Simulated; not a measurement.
## A computed series for WS2: stacking variants

Take WS$_{2}$ in the 2H-MoS2 type structure (space group P6_3/mmc, No. 194; a = 3.170 Å, c = 12.492 Å) as the base.

Each stacking is fully relaxed; shifts are in units of the in-plane vectors.

Levels (PAW): r2SCAN+rVV10 (500 eV, no SOC); HSE06 (420 eV, no spin-orbit coupling).

Band gaps by level, all at the geometries relaxed with r2SCAN+rVV10:

| case | r2SCAN+rVV10 | HSE06 |
|---|---|---|
| base | 1.13 eV | 1.57 eV |
| two layers a cell, second shifted by [1/3, 1/3], start P-6m2 | 1.16 eV | 1.60 eV |
| one layer a cell, next layer shifted by [0, 0], start P-6m2 | 1.49 eV | 1.95 eV |
| two layers a cell, second turned by 180° and shifted by [2/3, 2/3], start P6_3/mmc | 1.22 eV | 1.66 eV |
| one layer a cell, next layer shifted by [1/3, 1/3], start R3m | 1.16 eV | 1.61 eV |
| two layers a cell, second turned by 180° and shifted by [0, 0], start P6_3/mmc (the base 2H stacking itself) | 1.13 eV | 1.57 eV |
| two layers a cell, second turned by 180° and shifted by [1/3, 1/3], start P6_3/mmc | 1.48 eV | 1.94 eV |

Higher levels are single points at the geometry relaxed with the first level. HSE06 gaps are upper bounds (no full band path). With W present, leaving out spin-orbit coupling can shift gaps and masses markedly. Each relaxation kept the symmetry of its starting cell; stability was not tested.
